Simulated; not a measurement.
SiS2 (model structure, started from the SiS2 type, Ibam, No. 72, 6 atoms in the cell), treated with r²SCAN (PAW).

Run with plane-wave cutoff 560 eV, 8×8×8 k mesh, Fermi–Dirac smearing 0.01 eV, scalar-relativistic PAW data made under PBE.

Cell (relaxed at this level):

```cif
data_S8Si4
_chemical_formula_sum 'S8 Si4'
_space_group_name_H-M_alt 'Ibam'
_space_group_IT_number 72
_space_group_name_Hall '-I 2 2c'
_cell_length_a 5.80048
_cell_length_b 9.89449
_cell_length_c 5.54587
_cell_angle_alpha 90.000
_cell_angle_beta 90.000
_cell_angle_gamma 90.000
loop_
_atom_site_label
_atom_site_type_symbol
_atom_site_symmetry_multiplicity
_atom_site_Wyckoff_symbol
_atom_site_fract_x
_atom_site_fract_y
_atom_site_fract_z
_atom_site_occupancy
S1 S 8 j 0.19977 0.11477 0.00000 1
Si1 Si 4 a 0.00000 0.00000 0.25000 1
```
(The calculation used a cell of 6 atoms; values per cell refer to that cell.)

Q: Predict the band gap and Γ–Γ gap.

A: 
band gap: 3.31 eV (on the SCF k mesh)
Γ–Γ gap: 4.50 eV

Static lattice: no zero-point or thermal effects.

It cost around 3 core-minutes (rough) of CPU time.

A model structure was made by putting elements into a prototype or built by hand; here it ended with the formula and space group of a phase in our tables.
